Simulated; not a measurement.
## Defect calculation: Zn interstitial in zinc-blende AlP

All values below come from PBE, PAW (plane waves to 420 eV). Cell: 64 sites, 2×2×2; final energies on a 2×2×2 shifted mesh. Site at the start: void with 4P nearest. Charged cells carry a point-charge image correction with potential alignment at far atoms. Dielectric constants: PBE linear response of the host. Host gap at this level: 1.63 eV. A cell of this size leaves errors of a few tenths of an eV. Levels are measured in PBE's own, too narrow, gap. Spin–orbit coupling is left out. Each state is the lowest found from its start.

Formation energies E_f are given with the Fermi level at the valence-band maximum. Chemical conditions: P-rich (Δμ(Zn) = -0.83 eV, bounded by ZnP2 (P4_32_12); only phases computed here count, gases as isolated molecules at 0 K). Reference phases: Zn: hcp Zn.

The name describes the start; the neighbours show where the added atom ended.

| charge | moment (μB) | largest move off a lattice site (Å) | neighbours of the added atom at the end (Å) | image correction with alignment (eV) | E_f, P-rich (eV) |
|---|---|---|---|---|---|
| +2 | not spin-polarised | 0.11 | P 2.41, P 2.41, P 2.41, P 2.41 | 0.96 | 1.14 |
| +1† | 1.0 | 0.10 | P 2.43, P 2.43, P 2.43, P 2.43 | 0.33 | – |
| 0* | not spin-polarised | 0.10 | P 2.45, P 2.45, P 2.45, P 2.45 | – | – |

* At this level the carrier isn't localised at the defect: at charge 0 electrons occupy the conduction band. Such a state is shallow or no state of the defect, and this cell gives it no level.

† Not settled in this cell, so no level is given: charge +1: carriers not clearly localised.

No other site or start that was run ended lower by more than 0.1 eV.
